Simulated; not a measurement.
Surface energy of the (001) surface of rutile RuO2 in its 1x1 cell (cut with top plane 2 O + Ru, bottom plane 2 O + Ru), outermost plane spacing 1.56 Å in the ideal cut, worked from total energies, which count from the potentials' own zero.

Level of theory: RPBE, at the PBE geometry (plane waves to 420 eV, PAW).

Set-up: 24 atoms, O16Ru8, 10.9 Å thick at the start; mesh 8x8x1; 0.1 eV smearing; dipole correction on; single point; on the structure that PBE left under its start's symmetry; no spin, no spin-orbit, no U.

| quantity | value |
|---|---|
| slab, O16Ru8 | -56175.7689 eV |
| bulk cell, O4Ru2, on the slab's in-plane mesh | -14044.8047 eV |
| area of one face | 20.461 Å² |

Task: What surface energy follows, as the mean over the slab's two faces?

Result: the slab holds N = 4 bulk cells, so E(slab) − N·E(bulk) = 3.450 eV. Divided by 2A = 40.92 Å² this is 84.3 meV/Å², and with 1 eV/Å² = 16.02 J/m², γ = 1.35 J/m².
